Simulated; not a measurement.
Band structure of Ti (P1, 3 atoms in the cell).

```xyz
3
Lattice="4.5674 0.0000 0.0000 -2.2837 3.9555 0.0000 0.0000 0.0000 2.8262" Properties=species:S:1:pos:R:3 pbc="T T T"
Ti    -0.0111     0.0333     0.0753
Ti    -0.0279     2.5777     1.3970
Ti     2.3227     1.3445     1.3539
```

Computed with PBEsol, default PAW files made with PBE (plane waves).

Settings: kpoints.mp_grid.grid = 5 5 7; hamiltonian.xc = pbesol; hamiltonian.pseudopotentials = {kind: paw} (the program's default PAW files); scf.occupations.method = fermi_dirac; scf.occupations.width = 0.01 Ry; kpoints.band_path.npoints = 8.

The starting cell comes from a database of computed structures (which also holds hypothetical and non-ambient phases and stackings), without a prior relaxation at this level. Its atoms were displaced at random from the sites of space group no. 191. Spin polarisation is off.

Levels in eV from the Fermi level, bands 15 to 21:
| point | 15 | 16 | 17 | 18 | 19 | 20 | 21 |
|---|---|---|---|---|---|---|---|
| Γ | -0.70 | -0.61 | -0.58 | -0.54 | 0.01 | 0.68 | 1.33 |
| M | -2.61 | -0.63 | -0.46 | -0.25 | 0.28 | 0.64 | 1.11 |
| K | -3.07 | -0.47 | -0.13 | -0.05 | 0.13 | 0.44 | 0.47 |
| A | -1.93 | -1.66 | -1.58 | -1.54 | 0.82 | 1.22 | 1.30 |
| L | -1.64 | -1.21 | -0.73 | -0.65 | 0.29 | 0.79 | 1.04 |
| H | -1.39 | -1.06 | -0.97 | -0.92 | 0.32 | 0.71 | 0.95 |

Bands cross the Fermi level along this path, so the cell is metallic at this level.

Keys are those of the program.
